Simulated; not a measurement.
Bi2Te3: stacking variants

The reference is Bi2Te3 in the Bi2Te3 type structure (space group R-3m, No. 166; a = 4.395 Å, c = 31.384 Å (hexagonal axes)).

Each stacking is fully relaxed; shifts [u, v] are in units of the layer's in-plane vectors (at 120° in hexagonal layers), while a₁, a₂ are such vectors taken at 60°.

All numbers come from DFT with r2SCAN+rVV10, PAW potentials and a 500 eV plane-wave cutoff, scalar-relativistic without spin-orbit coupling.

Notes on the quantities. gap character: in this cell's own zone, which can be folded.

| variant | gap character | density | band gap | shortest interatomic distance |
|---|---|---|---|---|
| base | direct at Γ | 7.60 g/cm³ | 0.68 eV | 3.061 Å |
| one layer a cell, next layer shifted by [0, 0], start P-3m1 | direct at Γ | 7.46 g/cm³ | 0.87 eV | 3.057 Å |
| one layer a cell, next layer shifted by (a₁+a₂)/3, start R-3m | indirect, T–H₂ (25 % along) → Γ | 6.98 g/cm³ | 1.01 eV | 3.054 Å |
| two layers a cell, second turned by 180° and shifted by (a₁+a₂)/3, start P6_3mc | direct at Γ | 7.54 g/cm³ | 0.78 eV | 3.057 Å |
| two layers a cell, second turned by 180° and shifted by [0, 0], start P6_3/mmc | indirect, Γ–M (29 % along) → Γ | 6.96 g/cm³ | 1.00 eV | 3.054 Å |
| two layers a cell, second shifted by (a₁+a₂)/3, start P-3m1 | direct at Γ | 7.27 g/cm³ | 0.84 eV | 3.056 Å |

With Bi and Te present, leaving out spin-orbit coupling can change the band edges. No phonon test of stability was made. k-point labels follow each cell's own Brillouin zone.
